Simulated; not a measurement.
# PbSe: band gap against strain

PbSe (rock salt, Fm-3m, 30.048 Å³/atom at rest) under an equal strain ε in the (111) plane with the normal axis free, as in a coherent film. PBE in a plane-wave DFT program (PAW, default set), 420 eV, 9×9×9 Γ-centred mesh, Fermi-Dirac smearing 0.05 eV; ions are relaxed within the symmetry of each cell. Gaps are the smallest over the k-mesh and a band path, without spin-orbit coupling; in all rows the valence edge lies at about 0.9 Å⁻¹ from Γ and the conduction edge at about 0.9 Å⁻¹ from Γ. Runs with a gap under 0.1 eV are left out.

Here s stands for strain and Eg for gap.

```csv
strain (%),gap (eV)
-2.08,?
-1.25,0.25
-0.83,0.31
-0.42,0.37
0.00,0.43
```

The 4 complete rows are fitted with a straight line, Eg against s. Means: s -0.62500, Eg 0.340. About the means, the sum of products is 0.12480 and the sum of squares of s is 0.86530; the slope is their ratio. Least squares gives Eg = 0.430 + 0.1442·s. Residuals (row less fit): 0.000, 0.000, 0.001, 0.000; standard error 0.000 (degrees of freedom: 2). Over these rows the gap moves by 14 ± 0.3 eV per unit strain.

Task: Predict the withheld Eg at s = -2.08 from the fit, and compare with the calculation.

Result: Eg = 0.430 + 0.1442 × (-2.08) = 0.130 eV. The calculation gives 0.11 eV, 0.020 eV below the prediction (6.2 % of the range of Eg in the table). The row lies outside the fitted rows, so this is an extrapolation. The fitted rows scatter only by rounding.

Spin-orbit coupling is left out, which can shift this property for PbSe. Rows are the converged runs of the series near zero and its far end; series whose fitted rows scatter by over a few per cent of the range, as at a crossing or softening among them, aren't shown in this form. Most that stay on the fit to the last digits aren't either.
